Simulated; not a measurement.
Spacing of the highest filled and lowest empty level at the zone centre in eight small model glasses of hand-chosen composition and density, fast-quenched (anions pushed apart in CHGNet runs), each at its PBE geometry, by PBE and by r2SCAN (plane waves, PAW). The cells are the first eight to finish that balance their formal charges, show no moments and no lower geometry on charging where those were tested, and have a gap at both levels; defect levels can set the spacings.

| cell | quench by | pressure (GPa) | levels at the gap | PBE (eV) | experiment, tabulated (eV) |
|---|---|---|---|---|---|
| In15Ga15Zn15O60 | CHGNet | 0.1 | localised at the filled edge | 0.73 | - |
| Sn30O60 | CHGNet | 0.0 | localised at the filled edge | 0.39 | - |
| Si30N36C3 | CHGNet | 3.6 | localised at the filled edge | 0.69 | - |
| Si24O47F2 | CHGNet | 0.0 | localised at the filled edge | 5.23 | - |
| Si12B24N40 | CHGNet | -3.9 | localised at the filled edge | 2.14 | - |
| In9Ga9Zn9O38Si | CHGNet | 0.1 | spread | 0.91 | - |
| Si24O47Cl2 | CHGNet | 0.0 | localised at the filled edge | 4.20 | - |
| Hf20Si20O62N12 | CHGNet | 0.0 | localised at the filled edge | 3.09 | - |

Task: What does r2SCAN give, and how does it move these values against PBE?

Result: In15Ga15Zn15O60 1.15, Sn30O60 0.81, Si30N36C3 0.93, Si24O47F2 5.93, Si12B24N40 2.53, In9Ga9Zn9O38Si 1.36, Si24O47Cl2 4.85, Hf20Si20O62N12 3.46 eV. It raises them by +0.25 to +0.70 eV, +0.46 eV on average. A straight line through the eight gives r2SCAN = 1.06 × PBE +0.32 eV, with a scatter of 0.09 eV.
